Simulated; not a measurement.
rutile-type MgF2, cell Mg24F48, at 600 K and a fixed volume of 11.38 Å³/atom (total pressure 2.5 GPa in the classical run, on this k-sampling). Method: PBE (plane waves, PAW). k-points: Γ only. The nuclei were sampled twice by Langevin dynamics: as classical particles (2.3 ps), and as quantum particles by path-integral MD with a ring of 4 beads (1.4 ps). The classical run's thermal shifts were scaled from its mean of 604 K to the target. k_BT = 51.7 meV.

Q: Are classical nuclei good enough here for the energy, the pressure and the atoms' spread?

A: The quantum kinetic energy is 1.05 times 3k_BT/2; the total energy differs by +10 ± 2 meV/atom and the pressure by +0.25 ± 0.07 GPa. U_iso of F goes from 0.014 Å² to 0.015 Å²; U_iso of Mg goes from 0.0095 Å² to 0.0099 Å². These rises in U_iso are hardly resolved: each value has a statistical error of 0.0002 to 0.0004 Å². Classical nuclei serve within about 10 %.
